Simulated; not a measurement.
# Smallest direct gap on the k points sampled of WSe2 (P-6m2, No. 187, 3 atoms in the cell; single layers repeated every 16.7 Å, in effect an isolated monolayer and not bulk WSe2; start mp-1023936; a measured phase of this formula has another space group) at several levels of theory

No measured value is used here.

```
level (code)      value (eV)
----------------  ----------
HSE06          2.17
PBE0           2.81
r²SCAN0         ___
```

**Question.** Fill in the missing entries.

**Answer.** 
- r²SCAN0, value (eV): 2.89

Computed values are for a static lattice. Levels without +SOC have no spin–orbit coupling; where heavier elements are present it shifts gaps, mostly down, and can invert bands. The crystal itself was run without spin with HSE06, PBE0, r²SCAN0; a magnetic state was not tried in these runs. Values are at the PBEsol cell. Cutoffs differ between the levels. The program's density-functional and Hartree–Fock values are scalar-relativistic unless marked +SOC, with PAW data made under PBE.

A start named mp-… is a Materials Project structure, which need not be a measured phase.
